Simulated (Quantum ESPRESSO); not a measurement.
Quantum ESPRESSO is run on LaAlO3 (Pm-3m, 5 atoms in the cell), and the run fails. The aim is a self-consistent single point with DFT, PBE, plane waves, PseudoDojo standard norm-conserving (PBE) pseudopotentials.

Cell that was meant: a = 3.8643 Å, b = 3.8643 Å, c = 3.8643 Å, α = 90.00°, β = 90.00°, γ = 90.00°.

Part of the input:

```fortran
/
&ELECTRONS
 conv_thr = 1.0d-10,
 electron_maxstep = 3,
/
ATOMIC_SPECIES
La   138.9055  La.upf
```

Output, abridged:

```
     Self-consistent Calculation

     iteration #  1     ecut=   110.00 Ry     beta= 0.70

     total energy              =    -174.20615895 Ry
     estimated scf accuracy    <       1.18898293 Ry

     iteration #  2     ecut=   110.00 Ry     beta= 0.70

     total energy              =    -174.41700517 Ry
     estimated scf accuracy    <       1.70557852 Ry

     iteration #  3     ecut=   110.00 Ry     beta= 0.70

     total energy              =    -174.77339137 Ry
     estimated scf accuracy    <       0.01288983 Ry
     End of self-consistent calculation

     convergence NOT achieved after   3 iterations: stopping

   JOB DONE.
```

**Question.** Find the mistake and give the fix.

**Answer.** The fault is an iteration limit that is too low. The loop is cut before its threshold is met, so whatever is printed at the end is not self-consistent. To fix it, raise the limit, or leave it to the default. The run ended unconverged after 3 iterations.

The sound input it was made from differs as follows (other fixes are possible):
```diff
- electron_maxstep = 3,
```

With that input, the run converged in 12 iterations: free energy E − TS -2378.2471 eV; top of the valence band (on the code's own zero) 10.74 eV; gap on the k-point mesh 3.43 eV; pressure -7.82 GPa (DFT, PBE, plane waves, PseudoDojo standard norm-conserving (PBE) pseudopotentials).

On the sound input: the starting cell comes from a database of computed structures (which also holds hypothetical and non-ambient phases and stackings), without a prior relaxation at this level. Its lattice was rescaled by a random factor within 2.5 % of one. With a pressure of about -8 GPa the cell is away from its equilibrium volume at this level.
